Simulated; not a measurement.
Consider BaTe in the rock salt structure (space group Fm-3m, No. 225; a = 6.941 Å).

One thing is altered: cell and atoms relaxed at a pressure of 0.7 GPa.

Levels (PAW): PBEsol (420 eV, without spin-orbit coupling); PBEsol+SOC (420 eV, with spin-orbit coupling).

The geometry is relaxed with PBEsol.

| Item | Result |
|---|---|
| PBEsol valence-band top at Γ | 0.00, 0.00, 0.00 eV |
| PBEsol width of the top valence band | 1.17 eV |
| PBEsol band gap | 1.42 eV |

**Question.** What does PBEsol+SOC give at this geometry for the hole mass, valence-band top at Γ, width of the top valence band and band gap?

**Answer.** The hole mass (degenerate bands, along [100]) amounts to 0.18, 1.1 mₑ (at Γ); the valence-band top at Γ (three highest Kramers pairs, from the VBM) goes from 0.00, 0.00, 0.00 eV to 0.00, 0.00, -0.88 eV; the width of the top valence band rises by 0.09 eV to 1.26 eV; the band gap falls by 0.28 eV (1.42 eV → 1.14 eV). The threefold valence maximum splits by Δso ≈ 0.88 eV.

Single points use the geometry relaxed with PBEsol. Differences between runs with and without spin-orbit coupling are approximate. With Te present, leaving out spin-orbit coupling can change the band edges. Load acts through the strain it causes; cell and atoms are relaxed under it. Effective masses come from finite differences of ±0.01 Å⁻¹. Stability against distortions was not tested.
